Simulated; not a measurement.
Input:

End structure of SiH3 on the (100) surface of germanium (p(2x2) alternately buckled dimers; a constructed slab, bottom: dihydride, held), one in a cell of 66 Å², started at the site 'top Ge':

```
CELL_PARAMETERS angstrom
      8.14587     0.00000     0.00000
      0.00000     8.14587     0.00000
      0.00000     0.00000    30.50000
ATOMIC_POSITIONS crystal
  Ge 0.25000 0.00000 0.34812
  Ge 0.75000 0.00000 0.34812
  Ge 0.25000 0.50000 0.34812
  Ge 0.75000 0.50000 0.34812
  Ge 0.25000 0.25000 0.39534
  Ge 0.75000 0.25000 0.39534
  Ge 0.25000 0.75000 0.39534
  Ge 0.75000 0.75000 0.39534
  Ge 0.99798 0.25025 0.44210
  Ge 0.50202 0.24975 0.44210
  Ge 0.99798 0.74975 0.44210
  Ge 0.50202 0.75025 0.44210
  Ge 0.99146 0.00000 0.48903
  Ge 0.50156 0.00000 0.48925
  Ge 0.99844 0.50000 0.48925
  Ge 0.50854 0.50000 0.48903
  Ge 0.24657 0.00000 0.53360
  Ge 0.74669 0.00000 0.53906
  Ge 0.25392 0.50000 0.53376
  Ge 0.75307 0.50000 0.53873
  Ge 0.24945 0.24950 0.57947
  Ge 0.74597 0.25087 0.58695
  Ge 0.24945 0.75050 0.57947
  Ge 0.74597 0.74913 0.58695
  Ge 0.00713 0.24877 0.63067
  Ge 0.48737 0.26712 0.63195
  Ge 0.00713 0.75123 0.63067
  Ge 0.48737 0.73288 0.63195
  Ge 0.09705 0.00000 0.67168
  Ge 0.40491 0.00000 0.66241
  Ge 0.13113 0.50000 0.65999
  Ge 0.42880 0.50000 0.68638
  H  0.39806 0.00000 0.31517
  H  0.10194 0.00000 0.31517
  H  0.89806 0.00000 0.31517
  H  0.60194 0.00000 0.31517
  H  0.39806 0.50000 0.31517
  H  0.10194 0.50000 0.31517
  H  0.89806 0.50000 0.31517
  H  0.60194 0.50000 0.31517
  Si 0.00612 0.00000 0.74695
  H  0.14904 0.00000 0.77768
  H  0.90446 0.14956 0.75545
  H  0.90446 0.85044 0.75545
```

Set-up: 44 atoms, 11.3 Å thick at the start with caps and adatoms under the adsorbate (thin: gaps and levels are the slab's own); mesh 3x3x1; 0.01 eV smearing; dipole correction on; 24 atoms held, the rest relaxed; symmetry of the start imposed; spin-polarised, no spin-orbit, no U, no dispersion correction. The slab shows no gap over 0.04 eV on its mesh. The starting moment vanished. At the end it is bonded to Ge. In PBE this state lies 0.05 eV over the lowest of the starts that converged ('hollow Ge-Ge-Ge over Ge at depth 3.0 Å').

A negative adsorption energy means that the adsorbate is more stable on the surface than in its reference.

### Question
Predict the change of the step from the bottom to the top vacuum level, against the clean slab from the program with PBE.

### Answer
-0.067 eV

### Question
What is the computed work function of the top face (PBE)?

### Answer
4.09 eV

### Question
Estimate the change of the work function that PBE returns for this input.

### Answer
-0.45 eV

### Question
Estimate the adsorption energy against SiH4(g) − ½ H2(g) that PBE returns for this input.

### Answer
-0.33 eV
